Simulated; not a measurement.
Defect: S vacancy in Ga2S3 (Cc), charge state +2. These are PBE, PAW (plane waves to 420 eV) values and carry that method's errors.

Cell of 80 host sites held at the relaxed PBE lattice; the Γ point alone; Fermi-Dirac width 0.01 eV, spin-restricted; finite-size errors left in. No zero-point or tunnelling terms. The charge state is imposed; whether it is stable for some Fermi level was not computed. Forms of the defect that were not tried may lie lower. The start lies 0.54 eV above the lowest site run (PBE).

Barriers: single points on a 2×2×2 k-point mesh shifted by half a step at the bands' geometries (they differ from the bands' own by up to 0.07 eV, and are uncertain by about as much).

The step: a nearby S atom hops onto the vacant site (strongly reconstructed ends); the atom moves 3.57 Å along (-0.16, -0.49, -0.10) of the unit cell; at the end one Ga stands off the lattice site; from a vacant S site with 3 nearest neighbours to a vacant S site with 2 nearest neighbours; the moving atom starts with neighbours Ga at 2.16, Ga at 2.26 Å and ends with Ga at 2.32, Ga at 2.36, Ga at 2.41 Å.

### Question
Predict the migration barrier of this step from PBE, PAW.

### Answer
0.55 eV forward and 1.10 eV backward. At the saddle the moving atom has neighbours Ga at 2.18, Ga at 2.36 Å. The program found a first-order saddle point.
